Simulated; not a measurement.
The parent structure is ZnSnP2 in the chalcopyrite structure (space group I-42d, No. 122; a = 5.650 Å, c = 11.325 Å). Axes: x, y, z lie along a, b, c of the conventional cell.

Level of theory: r2SCAN, PAW, cutoff 500 eV, no spin-orbit coupling.

Strains are applied to the cell and any free atomic positions relax; under biaxial strain the out-of-plane vector relaxes too.

One change was made to it. Results:

The band gap decreases by 0.17 eV, from 1.25 eV to 1.08 eV; the shortest interatomic distance drops by 0.013 Å, from 2.380 Å to 2.367 Å.

Name the change that was made.
A) isotropic strain −2.83 %
B) tensor shear ε_yz = +1.85 %
C) biaxial strain +2.22 %, plane normal [001], relaxed out of plane

B, tensor shear ε_yz = +1.85 %. For comparison, the band gap in the other runs: isotropic strain −2.83 % gives 1.40 eV; biaxial strain +2.22 %, plane normal [001], relaxed out of plane gives 1.02 eV.

Whether these cells are dynamically stable was not tested.
